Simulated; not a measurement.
Base system: Mg₂Ge in the anti-fluorite structure (space group Fm-3m, No. 225; a = 6.421 Å).

It is then changed as follows: a hydrostatic pressure of 0.3 GPa.

Levels (PAW): PBE (420 eV, no SOC); HSE06 (420 eV, without spin-orbit coupling); PBE+SOC (420 eV, with spin-orbit coupling).

One geometry, relaxed with PBE, under each level:

Notes on the quantities. hole mass: degenerate bands, along [100].

The valence-band top lists the three highest levels at Γ (Kramers pairs under SOC), from the VBM.

| level | band gap | lowest conduction level above the VBM at special points | valence-band top at Γ | electron mass | hole mass | pressure |
|---|---|---|---|---|---|---|
| PBE | 0.16 eV | X 0.16 eV; U 0.71 eV; K 0.71 eV; Γ 0.98 eV | 0.00, 0.00, 0.00 eV | 0.55 mₑ along k, 0.19 mₑ across (at X) | – | 0.30 GPa |
| HSE06 | 0.53 eV | X 0.53 eV; U 1.14 eV; K 1.14 eV; Γ 1.63 eV | – | – | – | – |
| PBE+SOC | 0.10 eV | X 0.10 eV; U 0.65 eV; K 0.65 eV; L 0.90 eV | 0.00, 0.00, -0.19 eV | 0.55 mₑ along k, 0.19 mₑ across (at X) | 0.092, 0.33 mₑ (at Γ) | 0.29 GPa |

Single points use the geometry relaxed with PBE. HSE06 was sampled on its mesh, a few special points and the semilocal edge points, so its gap is an upper bound. The spin-orbit shifts are approximate. Load acts through the strain it causes; cell and atoms are relaxed under it. Masses are band curvatures over ±0.01 Å⁻¹ around the edge. Along k means along the line from Γ to the band edge. Whether these cells are dynamically stable was not tested. The zero or small gap of Mg2Ge can change with the level of theory.
